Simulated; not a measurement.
# Habitual settings against a tight run: a (110) slab of Ti3B4Mo (cut from a parent of space group no. 6; 16 atoms in the cell)

Self-consistent single point.

```yaml
crystal:
  lattice:
    - [6.02817, 0.00000, 0.00000]
    - [0.03084, 5.46977, 0.00000]
    - [0.00000, 0.00000, 14.51210]
  atoms:
    - { symbol: Ti, position: [0.17533, 0.24556, 0.43401] }
    - { symbol: Ti, position: [0.32516, 0.75128, 0.43723] }
    - { symbol: Ti, position: [0.81684, 0.56225, 0.48022] }
    - { symbol: Ti, position: [0.16648, 0.55030, 0.61015] }
    - { symbol: Ti, position: [0.31518, 0.06293, 0.61037] }
    - { symbol: Ti, position: [0.81678, 0.87890, 0.65791] }
    - { symbol: B, position: [0.52155, 0.39742, 0.39763] }
    - { symbol: B, position: [0.02302, 0.60447, 0.34583] }
    - { symbol: B, position: [0.46593, 0.09558, 0.34226] }
    - { symbol: B, position: [0.96112, 0.90000, 0.39668] }
    - { symbol: B, position: [0.52378, 0.71174, 0.56944] }
    - { symbol: B, position: [0.02271, 0.91486, 0.52038] }
    - { symbol: B, position: [0.46779, 0.41944, 0.52109] }
    - { symbol: B, position: [0.95402, 0.20676, 0.56807] }
    - { symbol: Mo, position: [0.67483, 0.07044, 0.48076] }
    - { symbol: Mo, position: [0.67268, 0.37904, 0.65469] }
```

Computed with LDA (PW92), PAW files made with PBE (plane waves).

Base settings: basis.ecutwfc = 420 eV; kpoints.mp_grid.grid = 4 4 1; hamiltonian.xc = lda; hamiltonian.pseudopotentials = {kind: paw} (the program's default PAW files); scf.occupations.method = gaussian; scf.occupations.width = 0.1 eV.

Tight run (finer mesh or higher cutoff; not a proven limit): basis.ecutwfc: 420 eV → 590 eV; kpoints.mp_grid.grid: 4 4 1 → 6 6 1; scf.convergence.dr2_threshold: default (1e-07 eV) → 1e-09 eV. It gave Fermi level (on the code's own zero) 2.34 eV; pressure averaged over the cell with its vacuum -8.04 GPa; largest force (vector length) 3.987 eV/Å.

Quick runs, as changes from the base:
- A: the base itself
- B: basis.ecutwfc: 420 eV → 335 eV; kpoints.mp_grid.grid: 4 4 1 → 6 6 1
- C: basis.ecutwfc: 420 eV → 295 eV; scf.convergence.dr2_threshold: default (1e-07 eV) → 0.0001 eV
- D: basis.ecutwfc: 420 eV → 250 eV; kpoints.mp_grid.grid: 4 4 1 → 1 1 1; hamiltonian.xc: lda → pbesol [PBEsol]
- E: basis.ecutwfc: 420 eV → 250 eV; kpoints.mp_grid.grid: 4 4 1 → 6 6 1; scf.convergence.dr2_threshold: default (1e-07 eV) → 0.0001 eV

Energies are extrapolated to zero smearing width, which holds to low order in the width alone.

Dashes: energy of D, another energy zero.

† marks runs with another functional, U, potentials or spin treatment: their distance from the tight run is not a convergence error alone.

The count of work is k-points × plane waves × bands × iterations; it is no time. 

The starting cell comes from a database of computed structures (which also holds hypothetical and non-ambient phases and stackings), without a prior relaxation at this level. The slab is cut from that crystal, and its faces are unrelaxed. Its atoms were displaced at random. Spin polarisation is off. The two faces of this cut differ, and no dipole correction was used. In the base run, forces exceed 1 eV/Å.

| run | energy less tight (meV/atom) | largest miss in a force vector (eV/Å) | count of work / tight |
|---|---|---|---|
| A | 1.8 | 0.043 | 0.26 |
| B | 12.9 | 0.015 | 0.37 |
| C | 60.8 | 0.063 | 0.12 |
| D† | – | 3.056 | 0.015 |
| E | 333.1 | 0.201 | 0.18 |

Among the runs at the tight run's level, the energy misses run from 1.8 to 333.1 meV/atom.

Left out of this page: 1 run of the series outside the window shown, repeating another row's setting, or not comparable.

Keys are those of the program.
